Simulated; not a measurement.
Terminations of the (110) surface of bcc Ta, measured from the surface 'clean 1x1'. Atoms come from or go to: Au: fcc Au, Cu: fcc Cu, F: ½ F2(g), Fe: bcc Fe, ferromagnetic, Mo: bcc Mo, N: ½ N2(g), Nb: bcc Nb, Sc: hcp Sc, Ta: bcc Ta, Ti: hcp Ti. ΔE is the energy of forming the row's surface from that one (negative: more stable at these reservoirs); the vacuum level's shift is aligned on the shared bottom. No zero-point or thermal terms. These are constructed structures in small cells; real faces may alloy, dewet or reconstruct in larger ones, and not all known structures of the face are among them. Slabs of six planes, plus any layer added on top, Fermi-Dirac smearing of 0.1 eV. Bottom of the slabs: a bare face, its two planes held. Relaxed from the named starts with such symmetry as they have, on meshes of like density; energies extrapolated to zero smearing; no spin-orbit coupling, no U. Spin-polarised runs, if any, are marked in brackets, and their order is one that fits the cell; the others ran without spin. A dash marks a value that is undefined for that row (no clear gap, or no work function of a gapped slab) or was not read reliably on its mesh.

Calculation: PBE (plane waves to 420 eV, PAW).

```csv
surface,atoms added per 1x1,ΔE per 1x1 (eV),shift of the vacuum level (eV),work function (eV)
a pseudomorphic layer of Nb in the host's stacking,+1 Nb,-0.18,-0.22,4.51
"a cell of two sites (a+b, b-a) layer of N, one a cell, on the site that continues the host's stacking (2 N–Ta bonds formed)",+0.5 N,-1.00,-0.10,4.64
a layer of Cu in place of the second plane,"+1 Cu, -1 Ta",(withheld),0.28,5.00
a layer of Mo in place of the second plane,"+1 Mo, -1 Ta",-0.11,-0.10,4.63
a layer of Cu in place of the third plane,"+1 Cu, -1 Ta",(withheld),0.02,4.75
a layer of Au in place of the third plane,"+1 Au, -1 Ta",(withheld),0.01,4.75
"a pseudomorphic layer of Fe in the host's stacking [spin, 2.2 μB a cell]",+1 Fe,(withheld),-0.77,3.96
"a cell of two sites (a+b, b-a) layer of F, one a cell, on the site that continues the host's stacking",+0.5 F,-2.11,-0.34,4.40
a pseudomorphic layer of Ti in the host's stacking,+1 Ti,-0.19,-0.52,4.21
a pseudomorphic layer of Cu in the host's stacking,+1 Cu,-0.23,-0.94,3.79
a pseudomorphic layer of Sc in the host's stacking,+1 Sc,-0.18,-0.69,4.04
a pseudomorphic layer of Mo in the host's stacking,+1 Mo,0.07,-0.32,4.41
```

### Question
Some entries are withheld; supply them.

### Answer

- a layer of Cu in place of the second plane, ΔE per 1x1 (eV): 0.76
- a layer of Cu in place of the third plane, ΔE per 1x1 (eV): 0.36
- a layer of Au in place of the third plane, ΔE per 1x1 (eV): -0.13
- a pseudomorphic layer of Fe in the host's stacking [spin, 2.2 μB a cell], ΔE per 1x1 (eV): 0.10
